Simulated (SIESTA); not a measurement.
# A short convergence ladder for ReTc (P-6m2, 2 atoms in the cell)

```
CELL_PARAMETERS angstrom
      2.74105     0.00000     0.00000
     -1.37053     2.37382     0.00000
      0.00000     0.00000     4.42695
ATOMIC_POSITIONS crystal
  Tc 0.66667 0.33333 0.00000
  Re 0.00000 0.00000 0.50000
```

Base method: LDA PW92, numerical atomic orbitals DZP, PseudoDojo LDA standard norm-conserving potentials (rewritten from UPF to PSML) (SIESTA 5.4.2).

Base settings: XC.functional = LDA; XC.authors = PW92; potentials = PseudoDojo LDA standard; PAO.BasisSize = DZP; PAO.EnergyShift = 0.01 Ry; MeshCutoff = 300 Ry; kgrid.MonkhorstPack = 6 6 4; OccupationFunction = FD; ElectronicTemperature = 100 meV; MaxSCFIterations = 150.

Core times come from one kind of shared machine, to one figure; runs under 30 s give none.

**The force threshold of a relaxation**

On ReTc (P3m1, 2 atoms in the cell): one atom moved by 0.15 angstrom.

In this ladder: MD.TypeOfRun = Broyden; MD.Steps = 40.

The mesh stays at the base's, so the ladder's end is converged at best in this setting alone.

Only quantities that move along the ladder and can be compared are tabulated.

| MD.MaxForceTol | free energy less the last step's (meV/atom) | largest force left (eV/Å) | relaxation steps | core time / last (rough) |
|---|---|---|---|---|
| 0.2 eV/Ang | 0.69 | 0.1100 | 4 | 0.2 |
| 0.1 eV/Ang | 0.09 | 0.0607 | 5 | 0.3 |
| 0.05 eV/Ang | -0.10 | 0.0201 | 6 | 0.3 |
| 0.03 eV/Ang | -0.10 | 0.0201 | 6 | 0.3 |
| 0.02 eV/Ang | -0.10 | 0.0158 | 9 | 0.4 |
| 0.01 eV/Ang | 0.00 | 0.0062 | 22 | 0.9 |
| 0.005 eV/Ang | 0.00 | 0.0032 | 24 | 1 |
| 0.002 eV/Ang | 0.00 | 0.0012 | 27 | 2 |
| 0.001 eV/Ang | 0.00 | 0.0009 | 30 | 1 |

Coarsest MD.MaxForceTol that holds the largest force left within 0.01 eV/Å of the last step, with all finer ones: 0.01 eV/Ang; the step before is off by 0.015 eV/Å.

Coarsest MD.MaxForceTol that holds the free energy within 0.2 meV/atom of the last step, with all finer ones: 0.1 eV/Ang, at about 0.3 of the last step's time; the step before is off by 0.69 meV/atom.

On the base run: the starting cell comes from a database of computed structures (which also holds hypothetical and non-ambient phases and stackings), without a prior relaxation at this level. Its lattice was rescaled by up to half a per cent. Spin polarisation is off. Values carry the incompleteness of an atom-centred basis. In the base run, with a pressure of about -10 GPa the cell is away from its equilibrium volume at this level. Without a gap this mesh is coarse (it stands for a supercell whose shortest vector is 16 Å).
